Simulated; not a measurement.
Start from TlBiS2 (space group R-3m, No. 166).

```yaml
crystal:
  lattice:
    - [2.07859, 1.20008, 7.44473]
    - [-2.07859, 1.20008, 7.44473]
    - [0.00000, -2.40015, 7.44473]
  atoms:
    - { symbol: Tl, position: [0.50000, 0.50000, 0.50000] }
    - { symbol: Bi, position: [0.00000, 0.00000, 0.00000] }
    - { symbol: S, position: [0.26316, 0.26316, 0.26316] }
    - { symbol: S, position: [0.73684, 0.73684, 0.73684] }
```

Cartesian axes are those of the cell as printed.

Computed with PBE, spin-orbit coupling left out.

Modification: the cell is compressed by 0.60 % along x with no lateral relaxation, atoms relaxed at fixed cell.

### Question
Predict the stress tensor and what it implies for the stiffness.

### Answer
Stress of the strained cell less that of the base (GPa, compression positive):
```
   0.47    0.00    0.00
   0.00    0.14    0.07
   0.00    0.07    0.17
```

Then −Δσ_ii/ε with ε = -0.0060 gives relaxed-ion elastic constants: C11 ≈ 78 GPa.

Stability against distortions was not tested.
